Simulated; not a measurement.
A structure of In2O3-ML on In2O3-ML (In2O3-ML a predicted or substrate-bound sheet, here free) off equilibrium:

```xyz
10
Lattice="3.4048 0.0000 0.0000 -1.7024 2.9487 0.0000 0.0000 0.0000 31.6480" Properties=species:S:1:pos:R:3 pbc="T T T"
O      0.0000     1.9658     9.0000
In     1.7024     0.9829     9.8665
O      1.7024     0.9829    11.8841
In     0.0000     0.0000    13.2397
O      0.0000     1.9658    14.2740
O      1.7024     0.9829    22.6480
In     0.0000     0.0000    21.7815
O      0.0000     0.0000    19.7639
In     0.0000     1.9658    18.4083
O      1.7024     0.9829    17.3740
```

Level of theory: PBE+D3(BJ) (plane waves to 420 eV, PAW). Scalar-relativistic, without spin–orbit coupling. Its k-point mesh 9×9×1, Fermi–Dirac width 0.01 eV. A dipole correction is on.

Question: What forces act on the atoms (eV/Å, in the order given)?

Answer: 
```
atom     Fx     Fy      Fz
----  -----  -----  ------
O1    0.000  0.000   0.871
In2   0.000  0.000  -0.914
O3    0.000  0.000   0.385
In4   0.000  0.000   1.812
O5    0.000  0.000  -2.047
O6    0.000  0.000  -0.871
In7   0.000  0.000   0.914
O8    0.000  0.000  -0.384
In9   0.000  0.000  -1.818
O10   0.000  0.000   2.053
```
